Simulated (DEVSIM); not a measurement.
Device: illuminated In0.49Ga0.51P p-on-n cell, one wavelength, at 300 K.

Layer 1 from the left is In0.49Ga0.51P, thickness (μm) 0.660, Na (cm⁻³) 1.5e18, τn (s) 8.3e-10, τp (s) 1.3e-8, absorption coefficient (cm⁻¹) 96000. Layer 2 from the left is In0.49Ga0.51P, thickness (μm) 4.20, Nd (cm⁻³) 5.8e15, τn (s) 1.8e-8, τp (s) 5.4e-9, absorption coefficient (cm⁻¹) 96000.

Left contact: ohmic, minority electron recombination velocity 20000 cm/s. Right contact: ohmic, minority hole recombination velocity 4e5 cm/s. Voltage is applied to the left contact. Recombination: SRH at mid-gap, radiative, Auger. Light enters at the left, 3.6e17 photons cm⁻² s⁻¹, one pass, no reflection. Mobility is μmin + (μ − μmin)/(1 + (N/Nref)^α).

Constants are typed, rounded textbook-type inputs, not results; the design itself was drawn at random and stands for no fabricated device. Values at 300 K.

In0.49Ga0.51P: gap (eV) 1.89, affinity (eV) 4, permittivity 11.8, Nc (cm⁻³) 9e17, Nv (cm⁻³) 1.3e19, μn (cm²/Vs) 1500, μp (cm²/Vs) 80, μn,min 400, μp,min 15, Nref,n 2e16, Nref,p 1.5e17, αn 0.7, αp 0.8, B (cm³/s) 1e-10, Cn (cm⁶/s) 3e-30, Cp (cm⁶/s) 3e-30.

DEVSIM, 1D drift-diffusion, Boltzmann statistics, complete ionisation; no tunnelling, impact ionisation, image-force lowering or self-heating.

Task: What does the simulation give for the share of generated pairs collected at short circuit, the dark forward voltage at 100 A/cm², the potential step across the device at zero bias?

Result: share of generated pairs collected at short circuit 0.741; dark forward voltage at 100 A/cm² 1.668 V; potential step across the device at zero bias 1.704 V.
